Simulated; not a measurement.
# A computed series for HfO2: response to strain

The parent structure is HfO₂ (space group P4_2/nmc, No. 137).

```
CELL_PARAMETERS angstrom
      3.56753     0.00000     0.00000
      0.00000     3.56753     0.00000
      0.00000     0.00000     5.16669
ATOMIC_POSITIONS crystal
  Hf 0.00000 0.00000 0.00000
  Hf 0.50000 0.50000 0.50000
  O  0.00000 0.50000 0.20010
  O  0.00000 0.50000 0.70010
  O  0.50000 0.00000 0.29990
  O  0.50000 0.00000 0.79990
```

Cartesian axes are those of the cell as printed.

Strains are applied to the cell and any free atomic positions relax; under biaxial strain the out-of-plane vector relaxes too.

Calculations: PBEsol (plane waves to 420 eV, PAW, spin-orbit coupling left out), earlier PAW set.

Candidates:
(a) isotropic strain +1.49 %
(b) uniaxial strain ε_xx = +2.79 %
(c) biaxial strain −0.14 %, plane normal [001], relaxed out of plane
(d) tensor shear ε_xy = −0.91 %

Base values:

* **Band gap**: 4.57 eV

Q: Order them by band gap, highest first.

A: (c) biaxial strain −0.14 %, plane normal [001], relaxed out of plane (4.57 eV), (d) tensor shear ε_xy = −0.91 % (4.54 eV), (a) isotropic strain +1.49 % (4.52 eV), (b) uniaxial strain ε_xx = +2.79 % (4.41 eV)

With Hf present, leaving out spin-orbit coupling can change the band edges. No phonon test of stability was made. This is not the structure that HfO2 has at room temperature and ambient pressure.

The program is a quantum-chemistry and plane-wave code.
